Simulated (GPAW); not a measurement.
# Refining one setting for MnF₃ (C2/m, 8 atoms in the cell)

```
MnF3
1.0
    2.79369    -4.43534     0.00000
    2.79369     4.43534     0.00000
   -0.06933     0.00000     4.77120
Mn F
2 6
Direct
  0.66986   0.33014   0.50000
  0.33014   0.66986   0.50000
  0.97748   0.35044   0.71555
  0.02252   0.64956   0.28445
  0.64956   0.02252   0.28445
  0.35044   0.97748   0.71555
  0.62033   0.62033   0.71819
  0.37967   0.37967   0.28181
```
Moments meant for the start (each program seeds them in its own way; μB, in the order of the atoms Mn Mn F F F F F F): 4.0 4.0 0.0 0.0 0.0 0.0 0.0 0.0.

Level of theory: PBEsol, GPAW PAW datasets PBEsol (made by gpaw-setup) (plane waves; GPAW).

The starting cell comes from a database of computed structures (which also holds hypothetical and non-ambient phases and stackings), without a prior relaxation at this level. The magnetic order is the one reached from the typed start; others were not searched systematically.

Held fixed: spinpol = true; mode = pw; ecut = 900 eV; xc = PBEsol; mesh shift (steps) = 0 0 0; occupations.name = methfessel-paxton; occupations.width = 0.02 eV; occupations.order = 0; nbands = -6; convergence.density = 1e-05 e/electron; convergence.energy = 1e-05 eV/electron; convergence.bands = -4; symmetry.symmorphic = false; symmetry.tolerance = 0.0005; maxiter = 100.

One setting was refined from run 1 to run 4; energies are per atom, relative to the last run.

```json
[
 {"run": "1", "ΔF (meV/atom)": "44.3", "largest force (eV/Å)": "0.701", "gap on the mesh (eV)": "0.385", "size of the net moment (μB/atom)": "1.00", "k-points": "1", "plane waves": "3637"},
 {"run": "2", "ΔF (meV/atom)": "1.01", "largest force (eV/Å)": "0.618", "gap on the mesh (eV)": "0.218", "size of the net moment (μB/atom)": "1.00", "k-points": "6", "plane waves": "7273"},
 {"run": "3", "ΔF (meV/atom)": "0.05", "largest force (eV/Å)": "0.614", "gap on the mesh (eV)": "0.314", "size of the net moment (μB/atom)": "1.00", "k-points": "10", "plane waves": "7273"},
 {"run": "4", "ΔF (meV/atom)": "0.00", "largest force (eV/Å)": "0.614", "gap on the mesh (eV)": "0.261", "size of the net moment (μB/atom)": "1.00", "k-points": "39", "plane waves": "7273"}
]
```

Problem. The k-points column counts the points left after symmetry reduction. Which full meshes (kpts) could have been set in the four runs?

Solution. This is not unique; one that fits is kpts, over 1 1 1, 2 2 2, 3 3 3, 5 5 5.
